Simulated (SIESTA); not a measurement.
SIESTA run on CdS (F-43m, 2 atoms in the cell): self-consistent single point

Method of the run: GGA PBE, numerical atomic orbitals DZP, PseudoDojo PBE standard norm-conserving potentials (rewritten from UPF to PSML) run with SIESTA.

Input as run:

```
# files in the folder: Cd.psml S.psml (PseudoDojo PBE standard)
SystemName  CdS
SystemLabel siesta

NumberOfAtoms                2
NumberOfSpecies              2
%block ChemicalSpeciesLabel
  1 48 Cd
  2 16 S
%endblock ChemicalSpeciesLabel
LatticeConstant              1.0 Ang
%block LatticeVectors
     0.000000000    2.955021000    2.955021000
     2.955021000    0.000000000    2.955021000
     2.955021000    2.955021000    0.000000000
%endblock LatticeVectors
AtomicCoordinatesFormat      Bohr
%block AtomicCoordinatesAndAtomicSpecies
     0.000000000    0.000000000    0.000000000  1
     2.792090191    2.792090191    2.792090191  2
%endblock AtomicCoordinatesAndAtomicSpecies

XC.functional                GGA
XC.authors                   PBE
PAO.BasisSize                DZP
PAO.EnergyShift              0.01 Ry
MeshCutoff                   400 Ry
%block kgrid.MonkhorstPack
    7   0   0  0.0
    0   7   0  0.0
    0   0   7  0.0
%endblock kgrid.MonkhorstPack
OccupationFunction           FD
ElectronicTemperature        10 K

MaxSCFIterations             150
SCF.Mixer.Method             Pulay
SCF.Mixer.Weight             0.25
SCF.Mixer.History            6
SCF.DM.Tolerance             1.0E-04
Diag.ParallelOverK           true
WriteForces                  true
```

Log, with long lists cut:

```
reinit: Reading from file input.fdf

reinit: System Name: CdS
reinit: System Label: siesta

coor:   Atomic-coordinates input format  =     Cartesian coordinates
coor:                                            (in Bohr units)

siesta: Atomic coordinates (Bohr) and species
siesta:      0.00000   0.00000   0.00000  1        1
siesta:      2.79209   2.79209   2.79209  2        2

siesta: System type = bulk

initatomlists: Number of atoms, orbitals, and projectors:      2    32    36

siesta: ******************** Simulation parameters ****************************
redata: Spin configuration                          = none
redata: Time-Reversal Symmetry                      = T
redata: Number of Atomic Species                    =        2
redata: Mesh Cutoff                                 =   400.0000 Ry
redata: Net charge of the system                    =     0.0000 |e|
redata: Min. number of SCF Iter                     =        0
redata: Max. number of SCF Iter                     =      150
redata: SCF convergence failure will abort job
redata: SCF mix quantity                            = Hamiltonian
redata: Mix DM or H after convergence               =   F
redata: Recompute H after scf cycle                 =   F
redata: Mix DM in first SCF step                    =   T
redata: No kicks to SCF
redata: DM Mixing Weight for Kicks                  =     0.5000
redata: Require Harris convergence for SCF          =   F
redata: Harris energy tolerance for SCF             =     0.000100 eV
redata: Require DM convergence for SCF              =   T
redata: DM tolerance for SCF                        =     0.000100
redata: Require EDM convergence for SCF             =   F
redata: EDM tolerance for SCF                       =     0.001000 eV
redata: Require H convergence for SCF               =   T
redata: Hamiltonian tolerance for SCF               =     0.001000 eV
redata: Require (free) Energy convergence for SCF   =   F
redata: (free) Energy tolerance for SCF             =     0.000100 eV
redata: Using DFT-D3 dispersion                     =   F
redata: Using Saved Data (generic)                  =   F
redata: Method of Calculation                       = Diagonalization
redata: Electronic Temperature                      =    10.0000 K
redata: Number of TDED substeps                     =        3
redata: Dynamics option                             = Single-point calculation
redata: Save all siesta data in one NC              =   F
redata: ***********************************************************************

%block SCF.Mixers
  Pulay
%endblock SCF.Mixers

%block SCF.Mixer.Pulay
  # Mixing method
  method pulay
  variant stable

  # Mixing options
  weight 0.2500
  weight.linear 0.2500
  history 6
%endblock SCF.Mixer.Pulay

DM_history_depth set to one: no extrapolation allowed by default for geometry relaxation
Size of DM history Fstack: 1
Total number of electrons:    26.000000
Total ionic charge:    26.000000

* ProcessorY, Blocksize:    1  33

* Orbital distribution balance (max,min):    32    32

 Kpoints in:          196 . Kpoints trimmed:          172

siesta: k-grid: Number of k-points = 172
siesta: k-points from Monkhorst-Pack grid
siesta: k-cutoff (effective) =    14.627 Ang
siesta: k-point supercell and displacements
siesta: k-grid:     7     0     0      0.000
siesta: k-grid:     0     7     0      0.000
siesta: k-grid:     0     0     7      0.000

diag: Algorithm                                     = D&C
diag: Parallel over k                               =   F
diag: Use parallel 2D distribution                  =   F
diag: Parallel block-size                           = 33
diag: Parallel distribution                         =     1 x     1
diag: Used triangular part                          = Lower
diag: Absolute tolerance                            =  0.100E-15
diag: Orthogonalization factor                      =  0.100E-05
diag: Memory factor                                 =  1.0000

superc: Internal auxiliary supercell:     5 x     5 x     5  =     125
superc: Number of atoms, orbitals, and projectors:    250   4000   4500

                        Single-point calculation

superc: Internal auxiliary supercell:     5 x     5 x     5  =     125
superc: Number of atoms, orbitals, and projectors:    250   4000   4500

outcell: Unit cell vectors (Ang):
        0.000000    2.955021    2.955021
        2.955021    0.000000    2.955021
        2.955021    2.955021    0.000000

outcell: Cell vector modules (Ang)   :    4.179031    4.179031    4.179031
outcell: Cell angles (23,13,12) (deg):     60.0000     60.0000     60.0000
outcell: Cell volume (Ang**3)        :     51.6074
new_DM -- step:     1
Initializing Density Matrix...

Attempting to read DM from file... Failed...
DM filled with atomic data:

InitMesh: MESH = 48 x 48 x 48 = 110592
InitMesh: Mesh cutoff (required, used) =   400.000   546.921 Ry

stepf: Fermi-Dirac step function

        iscf     Eharris(eV)        E_KS(eV)     FreeEng(eV)     dDmax    Ef(eV) dHmax(eV)
   scf:    1    -5061.366634    -5066.940298    -5066.940298  1.514499 -3.348396 12.030460
   scf:    2    -5071.350989    -5069.505270    -5069.505270  0.279792 -3.534348  4.679671
   scf:    3    -5070.061092    -5069.886732    -5069.886732  0.164799 -3.621184  0.428676
   scf:    4    -5069.878648    -5069.886415    -5069.886415  0.042856 -3.277766  0.564567
   scf:    5    -5069.795950    -5069.846363    -5069.846363  0.048570 -3.532763  1.735813
   scf:    6    -5069.913626    -5069.891427    -5069.891427  0.072882 -3.173701  0.013326
   scf:    7    -5069.891395    -5069.891413    -5069.891413  0.000875 -3.177354  0.032993
   scf:    8    -5069.891438    -5069.891430    -5069.891430  0.001332 -3.171299  0.001016
   scf:    9    -5069.891430    -5069.891430    -5069.891430  0.000004 -3.171282  0.000930

SCF Convergence by DM+H criterion
max |DM_out - DM_in|         :     0.0000044516
max |H_out - H_in|      (eV) :     0.0009295069
SCF cycle converged after 9 iterations

Using DM_out to compute the final energy and forces

siesta: E_KS(eV) =            -5069.8914

siesta: E_KS - E_eggbox =     -5069.8914

siesta: Atomic forces (eV/Ang):
     1   -0.000059   -0.000059   -0.000059
     2    0.000058    0.000058    0.000058
   Tot   -0.000000   -0.000000   -0.000000
   Max    0.000059
   Res    0.000059    sqrt( Sum f_i^2 / 3N )
   Max    0.000059    constrained

Stress tensor Voigt[x,y,z,yz,xz,xy] (kbar):       24.36       24.36       24.36       -0.03       -0.03       -0.03
(Free)E + p*V (eV/cell)    -5070.6762
Target enthalpy (eV/cell)    -5069.8914

siesta: Program's energy decomposition (eV):
siesta: Ebs     =      -795.386442
siesta: Eions   =      7392.851342
siesta: Ena     =      1092.935906
siesta: Ekin    =      1784.985608
siesta: Enl     =       154.553659
siesta: Eso     =         0.000000
siesta: Edftu   =         0.000000
siesta: DEna    =        34.996699
siesta: DUscf   =         1.059056
siesta: DUext   =         0.000000
siesta: Ex      =      -702.526084
siesta: Ec      =       -43.044932
siesta: Exc     =      -745.571016
siesta: Eharris =     -5069.891430
siesta: Etot    =     -5069.891430
siesta: FreeEng =     -5069.891430

siesta: Stress tensor (static) (eV/Ang**3):
siesta:     0.015206   -0.000018   -0.000018
siesta:    -0.000018    0.015206   -0.000018
siesta:    -0.000018   -0.000018    0.015206

siesta: Cell volume =         51.607368 Ang**3

siesta: Pressure (static):
siesta:                Solid            Molecule  Units
siesta:          -0.00016562         -0.00016564  Ry/Bohr**3
siesta:          -0.01520625         -0.01520793  eV/Ang**3
siesta:         -24.36309953        -24.36578418  kBar
```

The run converged in 9 iterations.

The starting cell comes from a database of computed structures (which also holds hypothetical and non-ambient phases and stackings), without a prior relaxation at this level. Its lattice was rescaled by a random factor within 2.5 % of one. Values carry the incompleteness of an atom-centred basis.
